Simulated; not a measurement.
MgO: response to strain

Base system: MgO in the rock salt structure (space group Fm-3m, No. 225).

```
CELL_PARAMETERS angstrom
      0.00000     2.12687     2.12687
      2.12687     0.00000     2.12687
      2.12687     2.12687     0.00000
ATOMIC_POSITIONS crystal
  Mg 0.00000 0.00000 0.00000
  O  0.50000 0.50000 0.50000
```

Cartesian axes are those of the cell as printed.

Strains are applied to the cell and any free atomic positions relax; under biaxial strain the out-of-plane vector relaxes too.

Level of theory: DFT with PBE, PAW potentials and a 420 eV plane-wave cutoff, no SOC.

```json
[
 {"biaxial strain, plane normal [001], relaxed out of plane (%)": "-3", "band gap (eV)": "4.76"},
 {"biaxial strain, plane normal [001], relaxed out of plane (%)": "-2.5", "band gap (eV)": "4.71"},
 {"biaxial strain, plane normal [001], relaxed out of plane (%)": "-2", "band gap (eV)": "4.66"},
 {"biaxial strain, plane normal [001], relaxed out of plane (%)": "-1.5", "band gap (eV)": "4.61"},
 {"biaxial strain, plane normal [001], relaxed out of plane (%)": "-1", "band gap (eV)": "4.56"},
 {"biaxial strain, plane normal [001], relaxed out of plane (%)": "-0.5", "band gap (eV)": "?"},
 {"biaxial strain, plane normal [001], relaxed out of plane (%)": "0", "band gap (eV)": "4.46"}
]
```

**Question.** Fit E_g = E₀ + Dε (ε in %) to the rows shown and predict the withheld row.

**Answer.** Least squares on the printed values gives E₀ = 4.46 eV, D = -100 meV per % of strain (largest residual 0.00 eV); this predicts 4.51 eV, and the run gives 4.51 eV, in agreement.

Whether these cells are dynamically stable was not tested.
